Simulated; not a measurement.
For TaSi₂ (P6₂22, No. 180), PBE (PAW) gives:

| Quantity | Value |
|---|---|
| lattice constant a | 4.805 Å |
| c axis length | 6.598 Å |

**Question.** What does r²SCAN+rVV10 (plane waves, PAW) give for the same quantities in the mirror-image crystal (P6₄22, No. 181)? At any one level, the two mirror images have the same cell lengths.

**Answer.** 
- lattice constant a: 4.770 Å (falls by 0.7 %)
- lattice parameter c: 6.549 Å (falls by 0.7 %)

Changes are worked out from the printed values.

Unless a cell is named, each level is at its own relaxed cell (PBE 14.66, r²SCAN+rVV10 14.34 Å³/atom).

Levels without +SOC leave out spin–orbit coupling, which shifts energies and cells of such heavy elements.

The program's density-functional and Hartree–Fock values are scalar-relativistic unless marked +SOC, with PAW data made under PBE.
